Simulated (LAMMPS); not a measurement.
Quenches with several potentials: a melt of Al (fcc) with 50 % of Al sites Cu, cooled from 1600 K to 300 K at 1e+14 K/s, at zero pressure.

Interatomic potentials used:
- EAM-type AlCu.adp: classical MD, pair style adp, file AlCu.adp (LAMMPS); Apostol and Mishin, Phys Rev B 83, 054116 (2011)
- EAM-type AlCu.eam.alloy: classical MD, pair style eam/alloy, file AlCu.eam.alloy (LAMMPS); Cai and Ye, Phys Rev B, 54, 8398-8410 (1996)
- MEAM AlSiMgCuFe.meam: classical MD, pair style meam, file AlSiMgCuFe.meam (LAMMPS); Jelinek, Groh, Horstemeyer, Houze, Kim, Wagner, Moitra and Baskes, Phys Rev B, 85, 245102 (2012)

```json
[
 {"potential": "EAM-type AlCu.adp", "state": "glass", "density": "5.98 g/cm³ (one sample)", "coordination number of Al by Cu": "6.62 (counted to 3.10 Å)", "most common Al-Al-Cu angle": "at the 3° bin centred on 52.5°, after smoothing over three bins (mean of all 92°)", "energy above the crystal": "-0.062 eV/atom", "rough cost (ms per atom and simulated ps)": "1 to 3"},
 {"potential": "EAM-type AlCu.eam.alloy", "state": "glass", "density": "5.21 g/cm³ (one sample)", "coordination number of Al by Cu": "7.10 (counted to 3.54 Å)", "most common Al-Al-Cu angle": "at the 3° bin centred on 55.5°, after smoothing over three bins (mean of all 94°)", "energy above the crystal": "-", "rough cost (ms per atom and simulated ps)": "1 to 3"},
 {"potential": "MEAM AlSiMgCuFe.meam", "state": "glass", "density": "5.13 g/cm³ (one sample)", "coordination number of Al by Cu": "5.71 (counted to 3.10 Å)", "most common Al-Al-Cu angle": "at the 3° bin centred on 55.5°, after smoothing over three bins (mean of all 94°)", "energy above the crystal": "0.052 eV/atom", "rough cost (ms per atom and simulated ps)": "3 to 10"}
]
```

The crystal that energies are compared with is the relaxed fcc start cell with Cu on half of the Al sites, a hypothetical solid solution and not the stable ordered AlCu compound. A negative value therefore doesn't make the glass the stable phase. AlCu.adp was made for Al-rich alloys with Al₂Cu precipitates, and equal parts of Al and Cu lie outside that range: its glass is much too dense, and its structure and energy here shouldn't be taken for those of the real alloy.

Costs are rough: whole-run CPU time with set-up and analysis, from shared machines, in bands a factor of about three wide.
